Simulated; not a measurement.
The parent structure is Li in the bcc (W type) structure (space group Im-3m, No. 229; a = 3.435 Å; relaxed with 0.1 eV smearing). Axes: x, y, z lie along the cube axes.

Method: PBE (PAW, scalar-relativistic without spin-orbit coupling).

Modification: compressive biaxial strain of 0.42 % in the plane normal to [111], as in epitaxy on a mismatched substrate; the out-of-plane cell vector and the atoms relax.

Question: Estimate the effect on the out-of-plane strain.

Answer: The out-of-plane strain is +0.21 %.

Question: What happens to the in-plane stress?

Answer: The mean in-plane stress (compression positive) is +0.1 GPa.

Stability against distortions was not tested.
